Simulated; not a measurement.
Carrier properties of AlAs (R3m)

```yaml
crystal:
  lattice:
    - [-0.09677, 2.83688, 2.83688]
    - [2.83688, -0.09677, 2.83688]
    - [2.83688, 2.83688, -0.09677]
  atoms:
    - { symbol: Al, position: [0.99758, 0.99758, 0.99758] }
    - { symbol: As, position: [0.25242, 0.25242, 0.25242] }
```

Method: PBE with spin-orbit coupling, rigid bands (plane waves, PAW). Condition of this run: biaxial stress in (111) of -4.8 GPa (compression positive) (the target of the relaxation). Cell: cell and atoms relaxed with PBEsol, then loaded as said.

The band gap is 1.20 eV and the electron conductivity mass (300 K, dilute) is 0.34 mₑ. The hole conductivity mass (300 K, dilute) is 0.32 mₑ and the effective density of states N_c (300 K) is 2.2e19 cm⁻³. The effective density of states N_v (300 K) is 7.4e18 cm⁻³, the density-of-states mass, electrons is 0.91 mₑ and the density-of-states mass, holes is 0.44 mₑ. The Seebeck coefficient, n-type 1e19 cm⁻³, 300 K is -290 μV/K, the best n-type power factor at 300 K for τ = 10 fs (along the Cartesian axes x, y and z, which are equivalent here, not the principal axes along and across [111]; densities from 1e16 to 1e21 cm⁻³ tried, whether or not they can be reached) is 13.0 μW/(cm·K²) at 1e20 cm⁻³ and the Seebeck coefficient, p-type 1e19 cm⁻³, 300 K comes out as 216 μV/K.

Rigid bands; masses and Seebeck coefficients take one relaxation time τ for all states and one kind of carrier; polarons and phonon drag are left out. Geometry: cell and atoms relaxed with PBEsol.
